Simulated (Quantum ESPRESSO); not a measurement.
# A self-consistent single point of CaCuSi (P-6m2, 3 atoms in the cell) with Quantum ESPRESSO

Method of the run: PBEsol, GBRV 1.5 ultrasoft (PBESOL) pseudopotentials (plane waves; Quantum ESPRESSO 7.5).

The input file:

```fortran
&CONTROL
   calculation = 'scf'
   prefix = 'pwscf'
   outdir = './tmp/'
   pseudo_dir = './'
   tprnfor = .true.
   tstress = .true.
/
&SYSTEM
   ibrav = 0
   nat = 3
   ntyp = 3
   ecutwfc = 50
   ecutrho = 400
   occupations = 'smearing'
   smearing = 'gaussian'
   degauss = 0.0073499
/
&ELECTRONS
   conv_thr = 1.0d-10
/
ATOMIC_SPECIES
Ca    40.0780  ca_pbesol_v1.uspp.F.UPF
Si    28.0850  si_pbesol_v1.uspp.F.UPF
Cu    63.5460  cu_pbesol_v1.2.uspp.F.UPF
ATOMIC_POSITIONS {alat}
Ca    0.0000000000    0.0000000000    0.0000000000
Si    0.0000000000    0.5773502692    0.4950483499
Cu    0.5000000000    0.2886751346    0.4950483499
K_POINTS {automatic}
8 8 7  0 0 0
CELL_PARAMETERS {angstrom}
   4.1218297170     0.0000000000     0.0000000000
  -2.0609148585     3.5696092450     0.0000000000
   0.0000000000     0.0000000000     4.0810100000
```

The program printed (abridged):

```
     Message from routine setup:
     using ibrav=0 with symmetry is DISCOURAGED, use correct ibrav instead
     G-vector sticks info
     --------------------
     sticks:   dense  smooth     PW     G-vecs:    dense   smooth      PW
     Sum        1663     847    253                54703    19397    3127

     bravais-lattice index     =            0
     lattice parameter (alat)  =       7.7891  a.u.
     unit-cell volume          =     405.2052 (a.u.)^3
     number of atoms/cell      =            3
     number of atomic types    =            3
     number of electrons       =        33.00
     number of Kohn-Sham states=           21
     kinetic-energy cutoff     =      50.0000  Ry
     charge density cutoff     =     400.0000  Ry
     scf convergence threshold =      1.0E-10
     mixing beta               =       0.7000
     number of iterations used =            8  plain     mixing
     Exchange-correlation= SLA  PW   PSX  PSC
                           (   1   4  10   8   0   0   0)

     crystal axes: (cart. coord. in units of alat)
               a(1) = (   1.000000   0.000000   0.000000 )
               a(2) = (  -0.500000   0.866025   0.000000 )
               a(3) = (   0.000000   0.000000   0.990097 )

     reciprocal axes: (cart. coord. in units 2 pi/alat)
               b(1) = (  1.000000  0.577350 -0.000000 )
               b(2) = (  0.000000  1.154701  0.000000 )
               b(3) = (  0.000000 -0.000000  1.010002 )

     ./ca_pbesol_v1.uspp.F.UPF
     Pseudo is Ultrasoft + core correction, Zval = 10.0
     Using radial grid of  845 points,  6 beta functions with:
     Q(r) pseudized with  8 coefficients,  rinner =    1.500   1.500   1.500
                                                       1.500   1.500

     ./si_pbesol_v1.uspp.F.UPF
     Pseudo is Ultrasoft + core correction, Zval =  4.0
     Using radial grid of  899 points,  6 beta functions with:
     Q(r) pseudized with  8 coefficients,  rinner =    0.900   0.900   0.900
                                                       0.900   0.900

     ./cu_pbesol_v1.2.uspp.F.UPF
     Pseudo is Ultrasoft + core correction, Zval = 19.0
     Using radial grid of  867 points,  6 beta functions with:
     Q(r) pseudized with  8 coefficients,  rinner =    1.150   1.150   1.150
                                                       1.150   1.150

     atomic species   valence    mass     pseudopotential
     Ca               10.00    40.07800     Ca( 1.00)
     Si                4.00    28.08500     Si( 1.00)
     Cu               19.00    63.54600     Cu( 1.00)

     12 Sym. Ops. (no inversion) found

   Cartesian axes

     site n.     atom                  positions (alat units)
         1        Ca     tau(   1) = (   0.0000000   0.0000000   0.0000000  )
         2        Si     tau(   2) = (   0.0000000   0.5773503   0.4950483  )
         3        Cu     tau(   3) = (   0.5000000   0.2886751   0.4950483  )

     number of k points=    40  Gaussian smearing, width (Ry)=  0.0073
                       cart. coord. in units 2pi/alat
        k(    1) = (   0.0000000   0.0000000   0.0000000), wk =   0.0044643
        k(    2) = (   0.0000000   0.0000000   0.1442861), wk =   0.0089286
        k(    3) = (   0.0000000   0.0000000   0.2885721), wk =   0.0089286
   [... 37 lines left out ...]

     Dense  grid:    54703 G-vectors     FFT dimensions: (  50,  50,  50)

     Smooth grid:    19397 G-vectors     FFT dimensions: (  36,  36,  36)

     Initial potential from superposition of free atoms

     starting charge      31.9942, renormalised to      33.0000

     Self-consistent Calculation

     iteration #  1     ecut=    50.00 Ry     beta= 0.70
     Davidson diagonalization with overlap
     ethr =  1.00E-02,  avg # of iterations =  3.3

     total energy              =    -487.54057044 Ry
     estimated scf accuracy    <       0.76993711 Ry

     iteration #  2     ecut=    50.00 Ry     beta= 0.70
     Davidson diagonalization with overlap
     ethr =  2.33E-03,  avg # of iterations =  4.0

     total energy              =    -487.58454446 Ry
     estimated scf accuracy    <       3.18570916 Ry

     iteration #  3     ecut=    50.00 Ry     beta= 0.70
     Davidson diagonalization with overlap
     ethr =  2.33E-03,  avg # of iterations =  3.9

     total energy              =    -487.99510904 Ry
     estimated scf accuracy    <       0.01844721 Ry

   [... 7 blocks of this kind left out ...]

     iteration # 11     ecut=    50.00 Ry     beta= 0.70
     Davidson diagonalization with overlap
     ethr =  2.71E-11,  avg # of iterations =  4.0

     total energy              =    -488.00291645 Ry
     estimated scf accuracy    <          8.9E-10 Ry

     iteration # 12     ecut=    50.00 Ry     beta= 0.70
     Davidson diagonalization with overlap
     ethr =  2.70E-12,  avg # of iterations =  1.8

     End of self-consistent calculation

          k = 0.0000 0.0000 0.0000 (  2411 PWs)   bands (ev):

  -103.9386 -61.4959 -61.4959 -61.4174 -31.6901 -12.7894 -12.7894 -12.7628
    -0.4099   4.9031   4.9031   5.3454   5.6624   5.6624   8.6919   9.3443
     9.3443  10.1292  11.5697  13.0194  13.0195

          k = 0.0000 0.0000 0.1443 (  2441 PWs)   bands (ev):

  -103.9386 -61.4959 -61.4959 -61.4174 -31.6895 -12.7883 -12.7883 -12.7772
    -0.2748   4.8988   4.8988   5.3439   5.6473   5.6473   7.6678   9.4932
     9.4932  10.9107  11.8748  12.2071  12.2071

   [... 38 blocks of this kind left out ...]

     the Fermi energy is     8.6996 ev

!    total energy              =    -488.00291645 Ry
     estimated scf accuracy    <          5.0E-11 Ry
     smearing contrib. (-TS)   =      -0.00105680 Ry
     internal energy E=F+TS    =    -488.00185966 Ry

     The total energy is F=E-TS. E is the sum of the following terms:
     one-electron contribution =    -417.22164278 Ry
     hartree contribution      =     219.00543170 Ry
     xc contribution           =     -54.35703056 Ry
     ewald contribution        =    -235.42861802 Ry

     convergence has been achieved in  12 iterations

     Forces acting on atoms (cartesian axes, Ry/au):

     atom    1 type  1   force =     0.00000000   -0.00000000    0.00000000
   [... zero for the other atoms too ...]

     Total force =     0.000000     Total SCF correction =     0.000000

          total   stress  (Ry/bohr**3)                   (kbar)     P=      -30.46
  -0.00022536  -0.00000000   0.00000000          -33.15       -0.00        0.00
  -0.00000000  -0.00022536   0.00000000           -0.00      -33.15        0.00
  -0.00000000   0.00000000  -0.00017045           -0.00        0.00      -25.07

   JOB DONE.
```

The run converged in 12 iterations.

The starting cell comes from a database of computed structures (which also holds hypothetical and non-ambient phases and stackings), without a prior relaxation at this level. Spin polarisation is off. With a pressure of about -3 GPa the cell is away from its equilibrium volume at this level.
